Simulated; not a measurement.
## KI, point defects

Take a 16-atom supercell of KI in the rock salt structure (space group Fm-3m, No. 225; a = 7.007 Å) at its relaxed geometry as the base.

One neutral defect a cell, atoms relaxed at fixed cell.

The values are results of PBEsol (PAW, spin-orbit coupling left out), not measurements.

```csv
variant,pressure,largest displacement of a host atom from its site in the perfect cell
perfect supercell,0.0 GPa,–
"Sb on a I site, symmetric start",0.1 GPa,0.05 Å
"Na on a K site, symmetric start",-0.3 GPa,0.11 Å
I on a K site (antisite),0.3 GPa,0.30 Å
"H interstitial (started 2.48 Å from the nearest host atom), symmetric start",0.2 GPa,0.10 Å
I interstitial (started 2.74 Å from the nearest host atom),1.6 GPa,0.75 Å
```

The magnetic state is the one reached from the starting moments; the real material's order can differ, and small cells can't hold many antiferromagnetic ones. The cell is small, so the values are those of an ordered compound at a high defect concentration; dilute-limit values will differ. A case with no gap was solved on a k-mesh chosen for an insulator, which is coarse for it. Defects with a symmetric start kept the site's symmetry and may sit on a saddle; the others started slightly shaken. Starting moments died away, wholly or in part, for Na on a K site; another magnetic solution may exist.
